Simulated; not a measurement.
One system, several functionals: SiC (zinc blende, 3C), {110} plane, cut in the gap of 1.55 Å between CSi and CSi layers, slip along <001>

Plane waves (420 eV; r2SCAN 500 eV), PAW. Every level runs on PBE's geometry and lattice, references too; where a level's own lattice differs, its energies carry a bias. One fault in a tilted cell, atoms relaxed along the normal alone, height held. The relaxation kept the symmetry of its start, so a lower minimum of less symmetry isn't excluded. Γ-centred 6×8×2 mesh, Fermi-Dirac smearing of 0.05 eV. Spin-orbit coupling is left out.

```tsv
level	highest fault energy of the shifts 1/6, 1/3, 1/2 and 2/3 (J/m²)	pressure of the bulk reference at PBE's lattice (GPa)	cost of a single point against PBEsol's (rough)
LDA	7.30	-7.5	1
PBEsol	?	?	1
PBE	7.46	0.0	like PBEsol
r2SCAN	?	-3.6	2
```

Q: Complete the blanks.

A: 
- PBEsol, highest fault energy of the shifts 1/6, 1/3, 1/2 and 2/3 (J/m²): 7.35
- PBEsol, pressure of the bulk reference at PBE's lattice (GPa): -3.4
- r2SCAN, highest fault energy of the shifts 1/6, 1/3, 1/2 and 2/3 (J/m²): 7.92
